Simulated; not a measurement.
A structure of wurtzite ZnS, (0001) cell, strained to ZnS -3.0% (ZnS held in this type, which need not be the stable form; held in plane at the lattice of ZnS strained by -3 %) off equilibrium:

```
CELL_PARAMETERS angstrom
      3.72957     0.00000     0.00000
     -1.86479     3.22991     0.00000
      0.00000     0.00000     6.43654
ATOMIC_POSITIONS crystal
  Zn 0.33333 0.66667 0.00000
  S  0.33333 0.66667 0.37600
  Zn 0.66667 0.33333 0.50000
  S  0.66667 0.33333 0.87600
```

Method: PBE (plane waves to 420 eV, PAW). No spin–orbit coupling. Its k-point mesh 12×12×5, Fermi–Dirac width 0.01 eV.

Q: What forces act on the atoms (eV/Å, in the order given), and what is the pressure?

A: 
```csv
atom,Fx,Fy,Fz
Zn1,0.000,0.000,0.353
S2,0.000,0.000,-0.353
Zn3,0.000,0.000,0.353
S4,0.000,0.000,-0.353
```

Pressure: 3.44 GPa.
